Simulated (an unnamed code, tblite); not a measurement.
Tetragonal perovskite PbTiO3, equilibrium lattice constant a

Reference value: 3.88 Å (measured, 0 K, extrapolated to 0 K; as tabulated in Zhang et al. (2017), arXiv:1702.04817).

```json
[
 {"level (code)": "GFN1-xTB (tblite)", "value (Å)": "3.750"},
 {"level (code)": "LDA (unnamed code)", "value (Å)": "3.855"},
 {"level (code)": "PBEsol (unnamed code)", "value (Å)": "3.860"},
 {"level (code)": "r²SCAN (unnamed code)", "value (Å)": "(withheld)"}
]
```

**Question.** Some entries are withheld; supply them.

**Answer.** 
- r²SCAN (unnamed code), value (Å): 3.843

Differences against the reference: GFN1-xTB -3.35 %, LDA -0.64 %, PBEsol -0.52 %, r²SCAN -0.95 %.

Of these levels PBEsol (-0.52 %) comes nearest. GFN1-xTB (-3.35 %) misses by most. Within 2 %: LDA, PBEsol, r²SCAN. All 4 levels lie below the reference.

The measured value isn't corrected to a static lattice, so vibrations enter the comparison. A static lattice is as a rule a little smaller than the measured one.  Density-functional levels without +SOC have no spin–orbit coupling. GFN1-xTB: the method was fitted mainly to molecules. GFN1-xTB: the run uses a supercell at the zone centre in place of a k mesh. Cutoffs differ between the levels. The unnamed code's density-functional and Hartree–Fock values are scalar-relativistic unless marked +SOC, with PAW data made under PBE.

Differences are worked out from the printed values.
